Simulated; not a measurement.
**Hypothetical diamond V, pressure series**

The parent structure is V in the diamond structure (space group Fd-3m, No. 227; a = 5.3624 Å; ferromagnetic; a hypothetical phase, not in the database extracts checked).

Cell and atoms are relaxed at each pressure.

All numbers come from PBEsol/PAW, without spin-orbit coupling.

**Question.** Only one of these ends up non-magnetic. Which?
A. pressure 1.5 GPa
B. pressure 10 GPa
C. pressure 0.7 GPa
D. pressure 3 GPa

**Answer.** B, pressure 10 GPa. Computed: pressure 0.7 GPa: ferromagnetic; pressure 10 GPa: non-magnetic; pressure 1.5 GPa: ferromagnetic; pressure 3 GPa: ferromagnetic

Other magnetic orders, which the real material may have, were not ruled out. Load acts through the strain it causes; cell and atoms are relaxed under it. Stability against distortions was not tested. Competing high-pressure phases were not computed. Seeded moments were not kept for pressure 10 GPa.
